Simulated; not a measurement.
Start of a relaxation of MoSe2 on MoSe2 (MoSe2 trigonal-prismatic (1H); facing atoms over hollows or bridges):

```
CELL_PARAMETERS angstrom
      3.28228     0.00000     0.00000
     -1.64114     2.84254     0.00000
      0.00000     0.00000    27.78000
ATOMIC_POSITIONS crystal
  Se 0.66667 0.33333 0.32397
  Mo 0.33333 0.66667 0.38409
  Se 0.66667 0.33333 0.44420
  Se 0.00000 0.00000 0.55580
  Mo 0.66667 0.33333 0.61591
  Se 0.00000 0.00000 0.67603
```

Method: PBE (plane waves to 420 eV, PAW). Spin–orbit coupling is left out; the runs are not spin-polarised. Its k-point mesh 12×12×1, Fermi–Dirac width 0.01 eV. A dipole correction is on.

Without a dispersion term the force test is met over a range of spacings. Held fixed: the whole cell; free forces relaxed under 0.012 eV/Å.

Task: What does it relax into, and how much energy is released?

Result: The energy falls by 0.058 eV, and the end has space group P3m1, which the start had and the run cannot lower; the largest move of an atom within the cell is 0.651 Å (Se1).

```
CELL_PARAMETERS angstrom
      3.28228     0.00000     0.00000
     -1.64114     2.84254     0.00000
      0.00000     0.00000    27.78000
ATOMIC_POSITIONS crystal
  Se 0.66667 0.33333 0.30053
  Mo 0.33333 0.66667 0.36108
  Se 0.66667 0.33333 0.42164
  Se 0.00000 0.00000 0.57836
  Mo 0.66667 0.33333 0.63892
  Se 0.00000 0.00000 0.69947
```
